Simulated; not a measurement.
The complex Ti vacancy + Si on the Ti site in rock-salt TiN (the Ti site; Ti 3.00 Å away) and its isolated parts, neutral cells.

All values below come from PBE, PAW (plane waves to 420 eV). Cell and caveats: 64-site cell; 4×4×4 shifted k-points; no Hubbard U; energies good to tenths of an eV; the relaxation kept the symmetry of the starting site.

```json
[
 {"defect": "Ti vacancy", "charge": "0", "E_f, elements as references (eV)": "3.36"},
 {"defect": "Si on the Ti site", "charge": "0", "E_f, elements as references (eV)": "3.69"},
 {"defect": "Ti vacancy + Si on the Ti site", "charge": "0", "E_f, elements as references (eV)": "7.01"}
]
```

Binding energy, the parts less the complex: 3.36 + 3.69 − (7.01) = 0.04 eV, within the error of this cell, so no clear binding.
